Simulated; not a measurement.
# The (10-13) surface of hcp Tl in its 1x1 cell, outermost plane spacing 1.34 Å in the ideal cut (one of several cuts of this face)

The numbers are results of PBE (plane waves to 420 eV, PAW), not measurements.

Slab: 14 atoms, 11.0 Å thick at the start; k 11x4x1, smearing 0.1 eV, dipole-corrected; all atoms relaxed; held to the part of the start's symmetry that mesh and held atoms allow; no spin, no spin-orbit, no U.

The surface energy (mean of both faces) is 19 meV/Å² and the surface energy before relaxation is 0.33 J/m². The work function of the top face comes out as 3.52 eV and the energy released by relaxation is 0.13 eV. The cost comes out as about 9 core-minutes (a rough figure).
